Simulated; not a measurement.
## A computed series for NbSi2: element substitutions

The reference is NbSi₂ (space group P6_422, No. 181; a = 4.8104 Å, c = 6.6183 Å).

Each row replaces one element on all its sites; cell and atoms are relaxed.

Method: PBE, no SOC, earlier PAW set.

Candidates:
(a) Si → C
(b) Nb → Ag
(c) Si → Re

Base values:

```
Property               Value
-------------------  -------
Lattice parameter a  4.810 Å
```

Q: Order them by lattice parameter a, highest first.

A: (b) Nb → Ag (5.516 Å), (c) Si → Re (4.957 Å), (a) Si → C (4.211 Å)

Whether these cells are dynamically stable was not tested. As relaxed here, NbC2, AgSi2 and NbRe2 are hypothetical phases, not in the database extracts checked. All final runs are without spin polarisation. An odd electron count without spin: NbC2, NbSi2, AgSi2 and NbRe2. AgSi2 changed shape or symmetry markedly on relaxing and may have left the parent's structure type.
